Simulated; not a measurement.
Take ZrOs in the CsCl type structure (space group Pm-3m, No. 221) as the base.

```xyz
2
Lattice="3.2472 0.0000 0.0000 0.0000 3.2472 0.0000 0.0000 0.0000 3.2472" Properties=species:S:1:pos:R:3 pbc="T T T"
Zr     1.6236     1.6236     1.6236
Os     0.0000     0.0000     0.0000
```

Levels (PAW): PBEsol (420 eV, no spin-orbit coupling); PBEsol+SOC (420 eV, noncollinear with spin-orbit coupling).

The geometry is relaxed with PBEsol.

| Property | Value |
|---|---|
| PBEsol pressure | 0.0 GPa |

Task: What does PBEsol+SOC give at this geometry for the pressure?

Result: The pressure goes from zero to 0.2 GPa.

Single points use the geometry relaxed with PBEsol. The spin-orbit shifts are approximate. Whether these cells are dynamically stable was not tested. The runs without spin-orbit coupling are not spin-polarised.
